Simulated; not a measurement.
# Cu interstitial in zinc-blende GaP

These are PBE, PAW (plane waves to 420 eV) values and carry that method's errors. A 2×2×2 supercell of 64 sites was used; the energies come from a 2×2×2 shifted sampling of its zone. Site at the start: void with 4Ga nearest. Energies of charged states are corrected for periodic images (point charge plus alignment at distant sites). Dielectric constants: PBE linear response of the host. Host gap at this level: 1.57 eV. These values are not converged in cell size to better than tenths of an eV. The semilocal functional narrows the gap, so deep levels can fall outside it. Spin–orbit coupling is left out, and no Hubbard U is applied to the open shells. Each state is the lowest found from its start.

Formation energies E_f are given with the Fermi level at the valence-band maximum. Chemical conditions: Ga-rich (Δμ(Cu) = -0.23 eV, bounded by Ga2Cu (P4/mmm); only phases computed here count, gases as isolated molecules at 0 K). Reference phases: Cu: fcc Cu.

The name describes the start; the neighbours show where the atoms ended.

Charges from +2 to 0 were run; one beyond them could lie lower near a band edge.

| charge | moment (μB) | largest move off a lattice site (Å) | neighbours of the last Cu atom of the defect at the end (Å) | image correction with alignment (eV) | E_f, Ga-rich (eV) |
|---|---|---|---|---|---|
| +2* | quenched | 0.07 | P 2.41, P 2.41, P 2.41, P 2.41 | – | – |
| +1 | not spin-polarised | 0.07 | P 2.41, P 2.41, P 2.41, P 2.42 | 0.30 | 1.09 |
| 0† | fractional | 0.05 | P 2.41, P 2.41, P 2.42, P 2.42 | 0.00 | 2.45 |

* At this level the carrier isn't localised at the defect: at charge +2 holes occupy the valence band. Such a state is shallow or no state of the defect, and this cell gives it no level.

† Not settled in this cell, so no level is given: charge 0: fractional moment, carriers not clearly localised.

Starting moments that weren't kept: charge +2 began with 1 μB and ended with 0.0.
